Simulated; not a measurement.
Thermal properties of BAs in the zinc blende structure at 300 K from quasi-harmonic lattice dynamics (plane waves, PAW), for several functionals and conditions. The first row is the reference, at zero pressure. Dynamical quadrupoles are not included, which affects long acoustic waves in this non-centrosymmetric crystal.

```csv
run,q mesh / k mesh,V (Å³/atom),α_L (10⁻⁶/K),bulk modulus B_T (GPa),γ,C_P (J/mol/K)
LDA,6×6×6 / 12×12×12,13.37,4.0,143,0.81,34.3
"LDA, coarser phonon mesh (4×4×4)",4×4×4 / 12×12×12,13.37,4.0,143,0.81,34.2
PBE,6×6×6 / 12×12×12,14.04,4.6,127,0.84,35.1
"LDA, pressure 15 GPa",6×6×6 / 12×12×12,12.24,2.5,201,0.68,32.1
"LDA, pressure 5 GPa",6×6×6 / 12×12×12,12.94,___,___,0.76,33.5
```

### Question
Complete the blanks.

### Answer

- LDA, pressure 5 GPa, α_L (10⁻⁶/K): 3.4
- LDA, pressure 5 GPa, bulk modulus B_T (GPa): 163

Whether this phase is the stable one at each condition was not tested.

The program is a code for electronic structure.
